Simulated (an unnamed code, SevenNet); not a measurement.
## Ladder of methods for the enthalpy of formation of antifluorite Be₂C

Reference value: -0.314 eV/atom (measured, 298 K, copied from a table, unchecked, no zero-point or thermal correction, our sources range from -0.404 to -0.314; as tabulated in Wang et al. (2021), doi:10.1038/s41598-021-94550-5).

Problem. What do SevenNet-l3i5, LDA, PBE, PBEsol, PBE-D3(BJ), PBE-D4, rVV10, HSE06, PBE0 give, and how far is each from the reference?

Solution. 
```
level (code)         value (eV/atom)  difference (eV/atom)
-------------------  ---------------  --------------------
SevenNet-l3i5                 -0.265                +0.049
LDA (unnamed code)                  -0.301                +0.013
PBE (unnamed code)                  -0.233                +0.081
PBEsol (unnamed code)               -0.259                +0.055
PBE-D3(BJ) (unnamed code)           -0.260                +0.054
PBE-D4 (unnamed code)               -0.266                +0.048
rVV10 (unnamed code)                -0.198                +0.116
HSE06 (unnamed code)                -0.299                +0.015
PBE0 (unnamed code)                 -0.294                +0.020
```

The levels aren't ranked against this reference (sources at odds).

The measured value isn't corrected to a static lattice, so vibrations enter the comparison.  HSE06: exact exchange on metals is sensitive to the k mesh and can open a false gap. Each level is taken at its own relaxed cell. The unnamed code's density-functional and Hartree–Fock values are scalar-relativistic unless marked +SOC, with PAW data made under PBE.

Machine-learned potentials (SevenNet-l3i5) are trained on DFT data: a solid inside that data is no test of them.

Differences are worked out from the printed values.

The unnamed code is a quantum-chemistry and plane-wave program.
